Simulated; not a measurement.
Take RbCl in the rock salt structure (space group Fm-3m, No. 225) as the base.

```
CELL_PARAMETERS angstrom
      0.00000     3.30692     3.30692
      3.30692     0.00000     3.30692
      3.30692     3.30692     0.00000
ATOMIC_POSITIONS crystal
  Cl 0.00000 0.00000 0.00000
  Rb 0.50000 0.50000 0.50000
```

Cartesian axes are those of the cell as printed.

Computed with r2SCAN/PAW, no spin-orbit coupling.

Base values:

| Quantity | Value |
|---|---|
| Valence-band top at Γ | 0.00, 0.00, 0.00 eV |

It is then changed as follows: uniaxial stress, 2 GPa tension along z; all other stress components relax to zero.

### Question
What happens to the valence-band top at Γ?

### Answer
The valence-band top at Γ (three highest levels, from the VBM) goes from 0.00, 0.00, 0.00 eV to 0.00, 0.00, -0.08 eV.

### Question
What happens to the strain response?

### Answer
The strain response (xx, yy, zz) comes out as (−1.03, −1.03, +11.41) %.

The levels and masses belong to the bands next to the band gap. Beyond what the load breaks, stability against distortions was not tested.
